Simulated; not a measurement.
Unnamed-code run on V2AsC (P1, 8 atoms in the cell): self-consistent single point.

Computed with LDA (PW92), PAW files made with PBE (plane waves; the unnamed code).

The change in words: atoms moved at random. Reference geometry:
```
CELL_PARAMETERS angstrom
      3.11431     0.00000     0.00000
     -1.55716     2.69707     0.00000
      0.00000     0.00000    11.25159
ATOMIC_POSITIONS crystal
  V  0.66667 0.33333 0.59191
  V  0.33333 0.66667 0.40809
  V  0.33333 0.66667 0.09191
  V  0.66667 0.33333 0.90809
  As 0.66667 0.33333 0.25000
  As 0.33333 0.66667 0.75000
  C  0.00000 0.00000 0.50000
  C  0.00000 0.00000 0.00000
```

Reference input (self-consistent single point, DFT, LDA (PW92), plane waves, PAW files made with PBE): basis.ecutwfc = 30.9 Ry; kpoints.mp_grid.grid = 9 9 2; hamiltonian.xc = lda; hamiltonian.pseudopotentials = {kind: paw} (the program's default PAW files); scf.occupations.method = fermi_dirac; scf.occupations.width = 0.0073 Ry. This run's input differs from it in these lines:

Unnamed-code input:
```diff
@@ -6,10 +6,10 @@
   atoms:
-    - { symbol: V, position: [0.666667, 0.333333, 0.591910] }
-    - { symbol: V, position: [0.333333, 0.666667, 0.408090] }
-    - { symbol: V, position: [0.333333, 0.666667, 0.091910] }
-    - { symbol: V, position: [0.666667, 0.333333, 0.908090] }
-    - { symbol: As, position: [0.666667, 0.333333, 0.250000] }
-    - { symbol: As, position: [0.333333, 0.666667, 0.750000] }
-    - { symbol: C, position: [0.000000, 0.000000, 0.500000] }
-    - { symbol: C, position: [0.000000, 0.000000, 0.000000] }
+    - { symbol: V, position: [0.675610, 0.343998, 0.594149] }
+    - { symbol: V, position: [0.336993, 0.679686, 0.409599] }
+    - { symbol: V, position: [0.306603, 0.650108, 0.090179] }
+    - { symbol: V, position: [0.676540, 0.337673, 0.911620] }
+    - { symbol: As, position: [0.669297, 0.314498, 0.246150] }
+    - { symbol: As, position: [0.307208, 0.664245, 0.745542] }
+    - { symbol: C, position: [0.010754, -0.000241, 0.503152] }
+    - { symbol: C, position: [0.016996, 0.010031, -0.000391] }
 basis:
```

Output, abridged:

```
SCF iter   1: F=—  HF=-21485.685878 eV  |F-HF|=—  |Δ(HF+E_count)|=         —  Δρ=9.04e-2  dr2=3.12e1  ethr=3.10e-3  ⟨swp⟩=5.0  Hψ=13448  notcnv=0
all-band conjugate gradients solve this SCF's bands
preconditioner: auto → Kerker (q_TF=auto, 2.706 Å⁻¹)
SCF iter   2: F=—  HF=-21482.133980 eV  |F-HF|=—  |Δ(HF+E_count)|=    3.55e0  Δρ=4.86e-2  dr2=1.14e1  ethr=3.10e-3  ⟨swp⟩=2.7  Hψ=7530  notcnv=0
   [... lines left out ...]
SCF iter   7: F=—  HF=-21480.062688 eV  |F-HF|=—  |Δ(HF+E_count)|=   2.34e-4  Δρ=3.77e-4  dr2=1.53e-4  ethr=1.05e-6  ⟨swp⟩=2.5  Hψ=8376  notcnv=0
SCF iter   8: F=—  HF=-21480.062665 eV  |F-HF|=—  |Δ(HF+E_count)|=   2.31e-5  Δρ=5.69e-5  dr2=3.37e-6  ethr=1.70e-7  ⟨swp⟩=2.0  Hψ=6820  notcnv=0
SCF iter   9: F=—  HF=-21480.062661 eV  |F-HF|=—  |Δ(HF+E_count)|=   3.26e-6  Δρ=2.33e-5  dr2=6.89e-7  ethr=3.74e-9  ⟨swp⟩=2.0  Hψ=6114  notcnv=0
SCF iter  10: F=-21480.062661 eV  HF=-21480.062661 eV  |F-HF|=5.54e-8  |Δ(HF+E_count)|=   1.03e-7  Δρ=6.65e-6  dr2=6.49e-8  ethr=1.11e-10  ⟨swp⟩=4.1  Hψ=17616  notcnv=0
SCF 1 converged in 10 iterations: F = -21480.062661 eV  dr2 = 6.49e-8
Free energy (F): -21480.062661 eV
Internal energy: -21479.917113 eV  (E = F + TS)
E sigma→0 (E₀):  -21479.989887 eV
Entropy (-TS):   -0.145548 eV (-18.194 meV/atom)
Fermi energy:    16.187337 eV
--- Forces (eV/Å), atoms counted from 1 ---
  atom   1  V     -0.30923484    -0.41037410    -0.80929823
  atom   2  V      0.46220429    -0.49281164     0.28180564
  atom   3  V      1.09585517     0.59234411    -0.02406716
  atom   4  V     -0.22902571     0.04509947    -0.47613463
  atom   5  As    -0.44152008     0.28842477     0.58595340
  atom   6  As     0.77077062     0.25408671     0.96935197
  atom   7  C     -0.51785084     0.45459479    -0.44364225
  atom   8  C     -0.83119223    -0.73137325    -0.08398795
--- Stress (GPa, compression-positive) ---
      -10.088953       0.941006       0.631213
        0.941006      -9.712605       0.578280
        0.631213       0.578279      -6.955775
  P = ⅓ Tr σ = -8.9191 GPa (-89.191 kbar)
  The stress holds the Pulay correction. Without it, at fixed plane waves, as pw.x and ABINIT print it: P = -9.1279 GPa
```

The run converged in 10 iterations. Against the reference run the free energy rises by 24.7 meV/atom, the pressure goes from -10.47 to -8.92 GPa and the largest force goes from 0.415 to 1.264 eV/Å.

The starting cell comes from a database of computed structures (which also holds hypothetical and non-ambient phases and stackings), without a prior relaxation at this level. For this run, on top of that: atoms moved at random. Spin polarisation is off, so a magnetic state, if there is one, cannot be reached. With a pressure of about -9 GPa the cell is away from its equilibrium volume at this level. Forces in this geometry exceed 1 eV/Å. The unnamed code's pressure includes its estimate of the finite-basis (Pulay) stress.

Cost on one core of a shared machine: roughly 30 s.
